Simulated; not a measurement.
Y3Si (model structure, started from the D03 type, Fm-3m, No. 225, 4 atoms in the cell): properties by level of theory

| level (code) | lattice parameter a (Å) | formation enthalpy (eV/atom) |
|---|---|---|
| PBE | 7.397 | -0.019 |
| PBEsol | 7.284 | -0.085 |
| PBE-D3(BJ) | 7.285 | -0.081 |

The program's density-functional and Hartree–Fock values are scalar-relativistic unless marked +SOC, with PAW data made under PBE.

A model structure was made by putting elements into a prototype or built by hand; it is no filed structure, need not be a known phase, and can be a saddle point held by its symmetry.

The program is a first-principles code.
